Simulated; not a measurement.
Worked example: self-consistent single point of ZnTe (R3m, 2 atoms in the cell) in the unnamed code.

Method of the run: PBE (plane waves, PAW; the unnamed code).

The change in words: lattice scaled by 0.98. Reference geometry:
```xyz
2
Lattice="0.0000 3.0408 3.0408 3.0408 0.0000 3.0408 3.0408 3.0408 0.0000" Properties=species:S:1:pos:R:3 pbc="T T T"
Zn     0.0289     0.0289     0.0289
Te     1.5204     1.5204     1.5204
```

Reference input (self-consistent single point, DFT, PBE, plane waves, default PAW files): basis.ecutwfc = 420 eV; kpoints.mp_grid.grid = 7 7 7; hamiltonian.xc = pbe; hamiltonian.pseudopotentials = {kind: paw} (the program's default PAW files); scf.occupations.method = fermi_dirac; scf.occupations.width = 0.05 eV. This run's input differs from it in these lines:

```diff
@@ -2,5 +2,5 @@
   lattice:
-    - [0.000000, 3.040850, 3.040850]
-    - [3.040850, 0.000000, 3.040850]
-    - [3.040850, 3.040850, 0.000000]
+    - [0.000000, 2.980033, 2.980033]
+    - [2.980033, 0.000000, 2.980033]
+    - [2.980033, 2.980033, 0.000000]
   atoms:
```

The program printed (abridged):

```
SCF iter   1: F=—  HF=-10299.811718 eV  |F-HF|=—  |Δ(HF+E_count)|=         —  Δρ=7.52e-4  dr2=4.27e-4  ethr=1.77e-3  ⟨swp⟩=5.8  Hψ=4350  notcnv=0
all-band conjugate gradients solve this SCF's bands
preconditioner: auto → none
SCF iter   2: F=—  HF=-10299.811172 eV  |F-HF|=—  |Δ(HF+E_count)|=   5.46e-4  Δρ=4.23e-4  dr2=8.58e-5  ethr=1.52e-6  ⟨swp⟩=2.0  Hψ=1779  notcnv=0
SCF iter   3: F=—  HF=-10299.811206 eV  |F-HF|=—  |Δ(HF+E_count)|=   3.40e-5  Δρ=3.11e-4  dr2=2.78e-5  ethr=3.07e-7  ⟨swp⟩=2.1  Hψ=1337  notcnv=0
SCF iter   4: F=—  HF=-10299.811193 eV  |F-HF|=—  |Δ(HF+E_count)|=   1.23e-5  Δρ=6.77e-5  dr2=2.36e-6  ethr=9.92e-8  ⟨swp⟩=2.0  Hψ=1109  notcnv=0
SCF iter   5: F=—  HF=-10299.811194 eV  |F-HF|=—  |Δ(HF+E_count)|=   8.93e-7  Δρ=3.62e-5  dr2=3.74e-7  ethr=8.42e-9  ⟨swp⟩=2.0  Hψ=1408  notcnv=0
SCF iter   6: F=-10299.811195 eV  HF=-10299.811195 eV  |F-HF|=5.53e-8  |Δ(HF+E_count)|=   9.85e-7  Δρ=9.51e-6  dr2=3.04e-8  ethr=3.57e-10  ⟨swp⟩=6.3  Hψ=3719  notcnv=0
SCF 1 converged in 6 iterations: F = -10299.811195 eV  dr2 = 3.04e-8
Free energy (F): -10299.811195 eV
Internal energy: -10299.811195 eV  (E = F + TS)
E sigma→0 (E₀):  -10299.811195 eV
Fermi energy:    8.836686 eV
--- Forces (eV/Å), atoms counted from 1 ---
  atom   1  Zn    -0.20119009    -0.20119009    -0.20119009
  atom   2  Te     0.20119301     0.20119301     0.20119301
--- Stress (GPa, compression-positive) ---
        6.107541       0.732028       0.732028
        0.732028       6.107541       0.732028
        0.732028       0.732028       6.107541
  P = ⅓ Tr σ = 6.1075 GPa (61.075 kbar)
  The stress holds the Pulay correction. Without it, at fixed plane waves, as pw.x and ABINIT print it: P = 6.0528 GPa
```

The run converged in 6 iterations. Against the reference run the free energy rises by 42.7 meV/atom, the pressure goes from 2.37 to 6.11 GPa, the largest force goes from 0.291 to 0.348 eV/Å and the gap on the mesh goes from 1.260 to 1.558 eV.

The starting cell has typed, rounded lattice constants, without a prior relaxation at this level. Its lattice was rescaled by up to half a per cent. One atom was moved a little off its site on purpose. For this run, on top of that: lattice scaled by 0.98. Spin-orbit coupling is off. With a pressure of about 6 GPa the cell is away from its equilibrium volume at this level. The unnamed code's pressure includes its estimate of the finite-basis (Pulay) stress.

Keys are those of the unnamed code.
